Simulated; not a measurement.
**Ti on a Mo site (surface) in a 3x3 cell of the 1x1 (110) surface of bcc Mo**

Computed with PBE (plane waves to 420 eV, PAW).

Set-up: 36 atoms, 6.5 Å thick at the start (thin: gaps and levels are the slab's own); mesh 4x4x1; 0.1 eV smearing; dipole correction on; 9 atoms held, the rest relaxed; symmetry of the start imposed; no spin, no spin-orbit, no U.

```json
{
 "formation energy against bcc Mo, hcp Ti": "-955 meV",
 "work_function_of_the_top_face": "4.55 eV",
 "change_of_the_work_function": "-0.044 eV",
 "change_of_the_step_from_the_bottom_to_the_top_vacuum_level_against_the_clean_slab": "-0.037 eV",
 "energy_released_by_relaxation": "0.062 eV",
 "outward_move_of_the_Ti_atom_from_the_Mo_site": "0.09 Å"
}
```
